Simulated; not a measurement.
The reference is Sn in the diamond structure (space group Fd-3m, No. 227; a = 6.656 Å).

The other end (x = 1) is Si in the diamond structure (space group Fd-3m, No. 227): 20.46 Å³/atom, gap 0.61 eV.

Level of theory: plane-wave PAW DFT at the PBE level (unnamed code 420 eV), no SOC, earlier PAW set.

Base values:

The shortest interatomic distance comes out as 2.882 Å.

One thing is altered: Si replaces 50.0 % of the Sn, ordered in a cell of 8 atoms (starting symmetry Pmm2) and fully relaxed.

Starting cell:

```
CELL_PARAMETERS angstrom
      0.00000    -3.06015    -3.06015
     -6.12031     0.00000     0.00000
      0.00000     6.12031    -6.12031
ATOMIC_POSITIONS crystal
  Sn 0.00000 0.50000 0.00000
  Si 0.50000 0.00000 0.75000
  Sn 0.00000 0.50000 0.50000
  Sn 0.50000 0.00000 0.25000
  Si 0.50000 0.25000 0.00000
  Si 0.00000 0.75000 0.75000
  Si 0.50000 0.25000 0.50000
  Sn 0.00000 0.75000 0.25000
```

Task: How does this affect the mixing energy?

Result: The mixing energy is +0.15 eV/atom (to 0.01 eV only: unlike meshes or grids).

Task: What does the calculation give for the shortest interatomic distance after the change?

Result: The shortest interatomic distance shrinks by 0.4735 Å to 2.409 Å.

These are small ordered cells, not random alloys; other orderings at the same x differ. No phonon test of stability was made. All final runs are without spin polarisation.
